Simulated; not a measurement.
Results of Hartree–Fock (PAW) for TlF (Pbcm, No. 57).

Numerical settings: plane-wave cutoff 460 eV, 6×4×4 k mesh (along the axes of the cell as run), Fermi–Dirac smearing 0.01 eV, scalar-relativistic PAW data made under PBE.

Cell (measured lattice):

```xyz
8
Lattice="5.1830 0.0000 0.0000 0.0000 5.4886 0.0000 0.0000 0.0000 6.0956" Properties=species:S:1:pos:R:3 pbc="T T T"
Tl     1.2957     2.7970     1.5544
Tl     3.8872     5.4359     1.5544
Tl     1.2957     0.0527     4.5412
Tl     3.8872     2.6916     4.5412
F      1.2957     3.0890     5.2379
F      3.8872     5.1439     5.2379
F      1.2957     0.3447     0.8576
F      3.8872     2.3996     0.8576
```

Task: What does this level give for the band gap, smallest direct gap on the k points sampled and direct gap at Γ?

Result: 
- band gap = 9.09 eV
- smallest direct gap on the k points sampled = 9.66 eV
- direct gap at Γ = 10.66 eV

Note: cell and atoms aren't relaxed at this level (largest force component 0.18 eV/Å, pressure 4.7 GPa).

Spin–orbit coupling is not included; with these elements it can move the gap by several tenths of an eV or more.
